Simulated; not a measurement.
Starting geometry of a relaxation of a model of amorphous In24O37Sr, as a machine-learned potential (CHGNet) left it. It is a model cell: composition and starting density were chosen by hand, and all elements were melted together.

```yaml
crystal:
  lattice:
    - [9.59825, 0.00000, 0.00000]
    - [0.00000, 9.59825, 0.00000]
    - [0.00000, 0.00000, 9.59825]
  atoms:
    - { symbol: In, position: [0.23202, 0.95809, 0.36804] }
    - { symbol: In, position: [0.60766, 0.06666, 0.52922] }
    - { symbol: In, position: [0.85382, 0.06463, 0.22681] }
    - { symbol: In, position: [0.48141, 0.93855, 0.12050] }
    - { symbol: In, position: [0.04443, 0.78298, 0.76127] }
    - { symbol: In, position: [0.11002, 0.34107, 0.24318] }
    - { symbol: In, position: [0.14151, 0.06844, 0.03977] }
    - { symbol: In, position: [0.85458, 0.72726, 0.03837] }
    - { symbol: In, position: [0.47162, 0.68592, 0.41410] }
    - { symbol: In, position: [0.86766, 0.05550, 0.81606] }
    - { symbol: In, position: [0.80982, 0.78673, 0.44091] }
    - { symbol: In, position: [0.35312, 0.62282, 0.74511] }
    - { symbol: In, position: [0.29822, 0.04660, 0.73665] }
    - { symbol: In, position: [0.98621, 0.18116, 0.52613] }
    - { symbol: In, position: [0.04663, 0.40313, 0.83785] }
    - { symbol: In, position: [0.30637, 0.32074, 0.53775] }
    - { symbol: In, position: [0.76374, 0.45623, 0.34908] }
    - { symbol: In, position: [0.60860, 0.83544, 0.78159] }
    - { symbol: In, position: [0.36322, 0.31046, 0.93240] }
    - { symbol: In, position: [0.51730, 0.24213, 0.27135] }
    - { symbol: In, position: [0.21759, 0.67537, 0.11801] }
    - { symbol: In, position: [0.08202, 0.60596, 0.47699] }
    - { symbol: In, position: [0.75894, 0.31029, 0.03674] }
    - { symbol: In, position: [0.54291, 0.58019, 0.03081] }
    - { symbol: O, position: [0.15041, 0.30260, 0.02515] }
    - { symbol: O, position: [0.66321, 0.04941, 0.74932] }
    - { symbol: O, position: [0.86745, 0.49007, 0.94448] }
    - { symbol: O, position: [0.32433, 0.32149, 0.31520] }
    - { symbol: O, position: [0.87427, 0.84450, 0.22467] }
    - { symbol: O, position: [0.09068, 0.56444, 0.25616] }
    - { symbol: O, position: [0.36262, 0.08837, 0.96250] }
    - { symbol: O, position: [0.83839, 0.82753, 0.83170] }
    - { symbol: O, position: [0.26581, 0.75256, 0.44391] }
    - { symbol: O, position: [0.06369, 0.72390, 0.97396] }
    - { symbol: O, position: [0.45629, 0.02273, 0.33479] }
    - { symbol: O, position: [0.09348, 0.99821, 0.82747] }
    - { symbol: O, position: [0.18067, 0.08146, 0.54254] }
    - { symbol: O, position: [0.25357, 0.90248, 0.14559] }
    - { symbol: O, position: [0.13100, 0.58221, 0.70848] }
    - { symbol: O, position: [0.90648, 0.12908, 0.01472] }
    - { symbol: O, position: [0.22901, 0.30226, 0.75401] }
    - { symbol: O, position: [0.42721, 0.51556, 0.56449] }
    - { symbol: O, position: [0.57668, 0.35227, 0.91112] }
    - { symbol: O, position: [0.66926, 0.65505, 0.32938] }
    - { symbol: O, position: [0.88166, 0.30668, 0.23847] }
    - { symbol: O, position: [0.44381, 0.17367, 0.62875] }
    - { symbol: O, position: [0.64605, 0.11680, 0.13931] }
    - { symbol: O, position: [0.90673, 0.25959, 0.71903] }
    - { symbol: O, position: [0.37786, 0.84097, 0.76026] }
    - { symbol: O, position: [0.57373, 0.62060, 0.80657] }
    - { symbol: O, position: [0.61220, 0.83664, 0.54371] }
    - { symbol: O, position: [0.32987, 0.53842, 0.95696] }
    - { symbol: O, position: [0.85898, 0.55980, 0.51876] }
    - { symbol: O, position: [0.08403, 0.10247, 0.26034] }
    - { symbol: O, position: [0.61878, 0.42383, 0.17430] }
    - { symbol: O, position: [0.82560, 0.04387, 0.45192] }
    - { symbol: O, position: [0.00361, 0.80873, 0.54476] }
    - { symbol: O, position: [0.64321, 0.28889, 0.45143] }
    - { symbol: O, position: [0.42363, 0.69098, 0.18871] }
    - { symbol: O, position: [0.09298, 0.36776, 0.47374] }
    - { symbol: O, position: [0.62717, 0.80206, 0.02085] }
    - { symbol: Sr, position: [0.67489, 0.41835, 0.68609] }
```

All values below come from PBE, scalar-relativistic without spin-orbit coupling (plane waves to 420 eV, PAW). Sampling: the zone centre alone; Fermi-Dirac width 0.02 eV; no spin polarisation. The cell may change its shape at fixed volume.

Cut-offs for bonds: In-In 3.12 Å, In-O 2.70 Å, In-Sr 3.65 Å, O-O 1.58 Å, O-Sr 3.13 Å, Sr-Sr 4.18 Å. Two cations that share two anions don't count as bonded, nor two that share one unless they lie closer than In-In 3.04 Å, In-Sr 3.55 Å, Sr-Sr 4.07 Å.

What does the relaxation do?

The energy falls by 16 meV/atom in 15 steps, and the largest force component goes from 0.28 to 0.018 eV/Å. Self-consistency was reached. Stress components of up to 1.0 GPa stay. Mean coordination at one set of cut-offs (metal atoms count anions alone where O, N, F or Cl are present): In 5.46 to 5.42, O 3.70 to 3.73, Sr 6.00 to 8.00.

How do the atoms move (Å, apart from the cell's own change and a common shift)?


```
atom     dx     dy     dz
----  -----  -----  -----
O27   -0.06  -0.63  -0.57
O40    0.05  -0.76   0.07
In8   -0.01   0.76   0.04
O48    0.21  -0.21  -0.30
O54   -0.12   0.12   0.32
In14   0.22  -0.20  -0.15
O38   -0.28   0.03   0.17
In15   0.07  -0.20  -0.21
In24  -0.06   0.24   0.10
O59   -0.03   0.26  -0.01
O29   -0.02   0.08   0.22
O37    0.23   0.00   0.03
O34   -0.22  -0.04   0.07
O45   -0.02   0.08  -0.20
O43   -0.15  -0.13  -0.07
O61    0.02   0.21  -0.04
In23  -0.19   0.01  -0.08
O55    0.03   0.14  -0.13
O28    0.06   0.13  -0.10
In19  -0.07   0.05   0.15
In3   -0.05   0.11   0.12
O32   -0.03  -0.01  -0.16
O53    0.10  -0.06  -0.12
O52   -0.06   0.08   0.13
O41    0.16   0.01   0.03
O60    0.15   0.01  -0.02
O25   -0.04  -0.14   0.02
O44   -0.08  -0.02   0.12
In7   -0.06  -0.13  -0.05
In10   0.09   0.00  -0.11
O31   -0.04  -0.05   0.12
O49    0.03   0.01   0.13
O46    0.12   0.05   0.00
In13   0.11   0.02   0.07
In11  -0.02   0.00   0.12
O36    0.08  -0.06  -0.07
O50   -0.04  -0.02   0.11
In16   0.11  -0.02  -0.05
Sr62  -0.07  -0.09   0.04
O58   -0.01   0.03  -0.10
In21  -0.08   0.05  -0.02
O33    0.04  -0.02   0.09
In5   -0.04  -0.08   0.03
In17   0.03   0.02  -0.08
O26    0.06   0.07   0.00
O47   -0.01   0.08   0.04
In4   -0.05   0.06   0.01
O56   -0.06  -0.01   0.05
In20  -0.04   0.05  -0.04
O42    0.00   0.02   0.07
O57    0.05   0.04   0.03
In1    0.00   0.00   0.07
In12   0.00  -0.05   0.03
O51   -0.04   0.00   0.05
In2    0.04   0.04   0.01
O35   -0.04   0.02  -0.02
In9   -0.02   0.03   0.03
In22   0.04  -0.01   0.01
In6    0.02   0.03  -0.02
O39    0.01   0.00   0.03
In18   0.00   0.02  -0.01
O30    0.00   0.01   0.01
```
